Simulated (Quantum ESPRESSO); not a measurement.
Checking a run of Quantum ESPRESSO on Cu3AsS4 (Pmn2_1, 16 atoms in the cell). The aim is a self-consistent single point with DFT, PBEsol, plane waves, PSlibrary PAW (PBE) pseudopotentials.

The input file:

```fortran
&control
    calculation = 'scf'
    prefix = 'Cu3AsS4'
    outdir = './work'
    pseudo_dir = './'
    tprnfor = .true.
    tstress = .true.
/
&system
    ibrav = 8
    A = 7.36479000
    B = 6.39788000
    C = 6.12101000
    nat = 16
    ntyp = 3
    ecutwfc = 50
    ecutrho = 300
    occupations = 'smearing'
    smearing = 'methfessel-paxton'
    degauss = 0.0099958
    nbnd = 62
    input_dft = 'pbesol'
/
&electrons
    conv_thr = 1.0d-10
    mixing_beta = 0.4
/
ATOMIC_SPECIES
Cu    63.5460  Cu.pbe-dn-kjpaw_psl.1.0.0.UPF
As    74.9216  As.pbe-n-kjpaw_psl.1.0.0.UPF
S     32.0600  S.pbe-n-kjpaw_psl.1.0.0.UPF
ATOMIC_POSITIONS alat
Cu    0.50000000    0.72937912    0.82775204
Cu    0.00000000    0.13933269    0.41219300
Cu    0.25004000    0.58256682    0.40935889
Cu    0.24996000    0.28614498    0.82491792
Cu    0.74996000    0.58256682    0.40935889
Cu    0.75004000    0.28614498    0.82491792
As    0.50000000    0.14741171    0.41428742
As    0.00000000    0.72130010    0.82984645
S     0.25113000    0.29266032    0.51716321
S     0.24887000    0.57605148    0.10160418
S     0.74887000    0.29266032    0.51716321
S     0.75113000    0.57605148    0.10160418
S     0.50000000    0.73133372    0.51860936
S     0.00000000    0.13737809    0.10305033
S     0.00000000    0.71896326    0.52537466
S     0.50000000    0.14974854    0.10981563
K_POINTS automatic
3 3 4  0 0 0
```

Output, abridged:

```
     file Cu.pbe-dn-kjpaw_psl.1.0.0.UPF: wavefunction(s)  4S 3D renormalized
     file S.pbe-n-kjpaw_psl.1.0.0.UPF: wavefunction(s)  3S 3P renormalized
     G-vector sticks info
     --------------------
     sticks:   dense  smooth     PW     G-vecs:    dense   smooth      PW
   [... lines left out ...]
        k(    1) = (   0.0000000   0.0000000   0.0000000), wk =   0.0555556
        k(    2) = (   0.0000000   0.0000000   0.3007996), wk =   0.1111111
        k(    3) = (   0.0000000   0.0000000  -0.6015992), wk =   0.0555556
        k(    4) = (   0.0000000   0.3837099   0.0000000), wk =   0.1111111
        k(    5) = (   0.0000000   0.3837099   0.3007996), wk =   0.2222222
        k(    6) = (   0.0000000   0.3837099  -0.6015992), wk =   0.1111111
        k(    7) = (   0.3333333   0.0000000   0.0000000), wk =   0.1111111
        k(    8) = (   0.3333333   0.0000000   0.3007996), wk =   0.2222222
        k(    9) = (   0.3333333   0.0000000  -0.6015992), wk =   0.1111111
        k(   10) = (   0.3333333   0.3837099   0.0000000), wk =   0.2222222
        k(   11) = (   0.3333333   0.3837099   0.3007996), wk =   0.4444444
        k(   12) = (   0.3333333   0.3837099  -0.6015992), wk =   0.2222222

     Dense  grid:   170701 G-vectors     FFT dimensions: (  80,  72,  64)

     Smooth grid:    92897 G-vectors     FFT dimensions: (  64,  60,  54)

     Initial potential from superposition of free atoms

     starting charge     123.9979, renormalised to     124.0000
     Self-consistent Calculation

     iteration #  1     ecut=    50.00 Ry     beta= 0.40

     Threshold (ethr) on eigenvalues was too large:
     Diagonalizing with lowered threshold

     total energy              =   -2128.55522526 Ry
     estimated scf accuracy    <       0.50227128 Ry

     iteration #  2     ecut=    50.00 Ry     beta= 0.40

     total energy              =   -2128.66911536 Ry
     estimated scf accuracy    <       0.11946729 Ry

     iteration #  3     ecut=    50.00 Ry     beta= 0.40

     total energy              =   -2128.68216913 Ry
     estimated scf accuracy    <       0.02747851 Ry

   [... 14 blocks of this kind left out ...]

     iteration # 18     ecut=    50.00 Ry     beta= 0.40

     total energy              =   -2128.68612233 Ry
     estimated scf accuracy    <          1.4E-10 Ry

     iteration # 19     ecut=    50.00 Ry     beta= 0.40
     End of self-consistent calculation

     the Fermi energy is     8.3215 ev

!    total energy              =   -2128.68612233 Ry
     estimated scf accuracy    <          1.6E-12 Ry
     smearing contrib. (-TS)   =       0.00000000 Ry
     internal energy E=F+TS    =   -2128.68612233 Ry

     convergence has been achieved in  19 iterations

     Forces acting on atoms (cartesian axes, Ry/au):

     atom    1 type  1   force =     0.00000000    0.00115447    0.00001632
     atom    2 type  1   force =     0.00000000   -0.00115447    0.00001632
     atom    3 type  1   force =     0.00014687    0.00079532    0.00038730
     atom    4 type  1   force =    -0.00014687   -0.00079532    0.00038730
   [... lines left out ...]

     Total force =     0.043032     Total SCF correction =     0.000003

          total   stress  (Ry/bohr**3)                   (kbar)     P=      -13.92
  -0.00008978   0.00000000   0.00000000          -13.21        0.00        0.00
   0.00000000  -0.00009577   0.00000000            0.00      -14.09        0.00
   0.00000000   0.00000000  -0.00009840            0.00        0.00      -14.47

   JOB DONE.
```

Task: Is this run sound? If not, what is wrong?

Result: The energy, pressure and forces are close to the sound ones and would serve for rough work, but the Fermi level is not: it lies at 8.32 eV instead of 7.58 eV, since the 62 bands are all filled by the 124 electrons and no empty band is there to fix it. The doubtful point is too few bands. The band count has to hold all valence electrons, and a smeared run needs empty bands on top for the tail of the occupations. The run converged in 19 iterations without an error; against the sound input the free energy hardly moves (within 1 meV/atom), the pressure moves little (-1.44 to -1.39 GPa) and the largest force goes from 0.386 to 0.409 eV/Å.

An input that runs soundly differs in these lines (not the only fix; some lines may just follow from the change or write a value another way):
```diff
-    nbnd = 62
```

With that input, the run converged in 14 iterations: free energy E − TS -28962.2502 eV; Fermi level (on the code's own zero) 7.58 eV; pressure -1.44 GPa; largest force (vector length) 0.386 eV/Å (DFT, PBEsol, plane waves, PSlibrary PAW (PBE) pseudopotentials).

On the sound input: the starting cell comes from a database of computed structures (which also holds hypothetical and non-ambient phases and stackings), without a prior relaxation at this level. Spin polarisation is off. The run gives no clean gap (levels at the Fermi energy touch, overlap or are partly filled at this smearing), which alone does not show that the compound is a metal.
